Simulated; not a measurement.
```xyz
24
Lattice="4.4279 0.0000 0.0000 0.0000 4.4279 0.0000 0.0000 0.0000 39.9680" Properties=species:S:1:pos:R:3 pbc="T T T"
Cd     0.0000     0.0000    -0.2157
Te     2.2139     0.0000     1.5529
Cd     2.2139     2.2139     3.3109
Te     0.0000     2.2139     5.0817
Cd     0.0000     0.0000     6.8440
Te     2.2139     0.0000     8.6134
Cd     2.2139     2.2139    10.3774
Te     0.0000     2.2139    12.1456
Cd     0.0000     0.0000    13.9118
Te     2.2139     0.0000    15.6784
Cd     2.2139     2.2139    17.4493
Te     0.0000     2.2139    19.2102
Hg     0.0000     0.0000    20.9983
Se     2.2139     0.0000    22.5665
Hg     2.2139     2.2139    24.1409
Se     0.0000     2.2139    25.6991
Hg     0.0000     0.0000    27.2677
Se     2.2139     0.0000    28.8294
Hg     2.2139     2.2139    30.3955
Se     0.0000     2.2139    31.9591
Hg     0.0000     0.0000    33.5229
Se     2.2139     0.0000    35.0891
Hg     2.2139     2.2139    36.6491
Se     0.0000     2.2139    38.2254
```

Levels used, each named beside its values: PBE (plane waves to 420 eV, PAW); HSE06 (plane waves to 420 eV, PAW); HSE06 with spin-orbit coupling (plane waves to 420 eV, PAW). Geometries and values that name no level are of the first. Values not marked SOC have no spin–orbit coupling. Its k-point mesh 7×7×1, Fermi–Dirac width 0.01 eV. HSE06 ran on meshes of its own (4×4×1, 5×5×3, 4×4×3); its edges and gaps are taken over the mesh and over extra points off it, mostly where PBE has its edges.

Problem. This cell holds two materials in layers. Name them, and give its gap and band alignment.

Solution. A (001) superlattice of 6 double layers of CdTe and 6 of HgSe (both in the zinc blende type), in-plane lattice that of HgSe; the cell holds Cd6Te6Hg6Se6; its two interfaces are unlike, and offsets are their mean. Offsets are the edge of HgSe less that of CdTe.
| Property | Result |
|---|---|
| strain of bulk CdTe held on this lattice, in plane and along the normal | -5.37 %, then +6.72 % |
| PBE gap of the superlattice over the mesh and listed points off it | under 0.05 eV |
| HSE06 gap of the superlattice over the mesh and listed points off it | 0.17 eV |
| HSE06+SOC gap of the superlattice over the mesh and listed points off it | 0.06 eV |
| valence offset with the HSE06 line-up | -0.18 eV |
| valence offset (HSE06+SOC) | -0.22 eV |
